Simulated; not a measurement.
Adsorption energy and surface dipole of H on the 1x1 (0001) surface of PdCoO2 (cut with top plane Pd), one in a 2x2 cell, started at the site 'bridge Pd-Pd (span 2.9 Å)', worked from the runs' numbers; total energies count from the potentials' own zero.

Host crystal: PdCoO2, a metal or without a clear band gap (PBE).

Level of theory: PBE (plane waves to 420 eV, PAW).

Model: 37-atom slab, 12.1 Å thick at the start under the adsorbate, 6x6x1 mesh, Fermi-Dirac 0.1 eV, dipole correction, 16 atoms held, the rest relaxed; symmetry of the start imposed; no spin (magnetic order not tried), no spin-orbit, no U, no dispersion correction. At the end it is bonded to 3 Pd. In PBE it is, or lies within 0.03 eV of, the lowest of the starts that converged.

```tsv
quantity	value
slab with the adsorbate	-133757.919 eV
clean slab, same cell and mesh	-133741.558 eV
reference, ½ H2(g)	-15.872 eV
area of the cell	28.38 Å²
change of the step from the bottom to the top vacuum level	0.275 eV
```

Task: What is the adsorption energy against this reference?

Result: E(slab + adsorbate) − E(slab) − E(reference) = -0.49 eV, so in this state the adsorbate is more stable than in the reference, at a coverage of 3.52 a nm².

Task: What dipole does adsorption add to the slab along the outward normal (Helmholtz relation, ε₀ = 0.005526 e/(V·Å))?

Result: p = −ε₀·A·ΔV = -0.043 e·Å = -0.21 D; its negative end points to the vacuum, which raises the vacuum level.
